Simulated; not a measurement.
A structure of (MgSe)6/(CdS)6 rock salt (001) superlattice on MgSe (CdS held in this type, which need not be the stable form) off equilibrium:

```
CELL_PARAMETERS angstrom
      3.89453     0.00000     0.00000
      0.00000     3.89453     0.00000
      0.00000     0.00000    33.04441
ATOMIC_POSITIONS crystal
  Mg 0.00000 0.00000 0.00000
  Se 0.50000 0.50000 0.00000
  Mg 0.50000 0.50000 0.08333
  Se 0.00000 0.00000 0.08333
  Mg 0.00000 0.00000 0.16667
  Se 0.50000 0.50000 0.16667
  Mg 0.50000 0.50000 0.25000
  Se 0.00000 0.00000 0.25000
  Mg 0.00000 0.00000 0.33333
  Se 0.50000 0.50000 0.33333
  Mg 0.50000 0.50000 0.41667
  Se 0.00000 0.00000 0.41667
  Cd 0.00000 0.00000 0.50000
  S  0.50000 0.50000 0.50000
  Cd 0.50000 0.50000 0.58333
  S  0.00000 0.00000 0.58333
  Cd 0.00000 0.00000 0.66667
  S  0.50000 0.50000 0.66667
  Cd 0.50000 0.50000 0.75000
  S  0.00000 0.00000 0.75000
  Cd 0.00000 0.00000 0.83333
  S  0.50000 0.50000 0.83333
  Cd 0.50000 0.50000 0.91667
  S  0.00000 0.00000 0.91667
```

These are PBE (plane waves to 420 eV, PAW) values and carry that method's errors. Spin–orbit coupling is left out. Its k-point mesh 8×8×1, Fermi–Dirac width 0.01 eV.

**Question.** What forces act on the atoms (eV/Å, in the order given), and what is the pressure?

**Answer.** 
```json
[
 {"atom": "Mg1", "Fx": "0.000", "Fy": "0.000", "Fz": "-0.285"},
 {"atom": "Se2", "Fx": "0.000", "Fy": "0.000", "Fz": "0.293"},
 {"atom": "Mg3", "Fx": "0.000", "Fy": "0.000", "Fz": "0.017"},
 {"atom": "Se4", "Fx": "0.000", "Fy": "0.000", "Fz": "0.008"},
 {"atom": "Mg5", "Fx": "0.000", "Fy": "0.000", "Fz": "-0.001"},
 {"atom": "Se6", "Fx": "0.000", "Fy": "0.000", "Fz": "0.000"},
 {"atom": "Mg7", "Fx": "0.000", "Fy": "0.000", "Fz": "0.001"},
 {"atom": "Se8", "Fx": "0.000", "Fy": "0.000", "Fz": "0.000"},
 {"atom": "Mg9", "Fx": "0.000", "Fy": "0.000", "Fz": "-0.017"},
 {"atom": "Se10", "Fx": "0.000", "Fy": "0.000", "Fz": "-0.008"},
 {"atom": "Mg11", "Fx": "0.000", "Fy": "0.000", "Fz": "0.285"},
 {"atom": "Se12", "Fx": "0.000", "Fy": "0.000", "Fz": "-0.293"},
 {"atom": "Cd13", "Fx": "0.000", "Fy": "0.000", "Fz": "0.333"},
 {"atom": "S14", "Fx": "0.000", "Fy": "0.000", "Fz": "-0.240"},
 {"atom": "Cd15", "Fx": "0.000", "Fy": "0.000", "Fz": "0.000"},
 {"atom": "S16", "Fx": "0.000", "Fy": "0.000", "Fz": "-0.014"},
 {"atom": "Cd17", "Fx": "0.000", "Fy": "0.000", "Fz": "0.002"},
 {"atom": "S18", "Fx": "0.000", "Fy": "0.000", "Fz": "0.000"},
 {"atom": "Cd19", "Fx": "0.000", "Fy": "0.000", "Fz": "-0.002"},
 {"atom": "S20", "Fx": "0.000", "Fy": "0.000", "Fz": "0.000"},
 {"atom": "Cd21", "Fx": "0.000", "Fy": "0.000", "Fz": "0.000"},
 {"atom": "S22", "Fx": "0.000", "Fy": "0.000", "Fz": "0.014"},
 {"atom": "Cd23", "Fx": "0.000", "Fy": "0.000", "Fz": "-0.333"},
 {"atom": "S24", "Fx": "0.000", "Fy": "0.000", "Fz": "0.240"}
]
```

Pressure: -0.17 GPa.
